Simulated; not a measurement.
# HfGe₂ (C49 type, Cmcm, No. 63, 6 atoms in the cell): properties by level of theory

| level (code) | equilibrium volume per atom (Å³/atom) | enthalpy of formation (eV/atom) |
|---|---|---|
| PBE | (withheld) | -0.467 |
| PBEsol | 17.41 | -0.564 |
| PBE-D3(BJ) | 17.52 | -0.560 |

Q: Fill in the missing entries.

A: 
- PBE, equilibrium volume per atom (Å³/atom): 18.15

Caveats: the relaxation could not lower the start's symmetry, so the cell can be a saddle point above a distorted one (PBE, PBE-D3(BJ)). The program's density-functional and Hartree–Fock values are scalar-relativistic unless marked +SOC, with PAW data made under PBE.

Static lattice: no zero-point or thermal effects.

The relaxed cell is the same structure as Materials Project entry mp-13683.
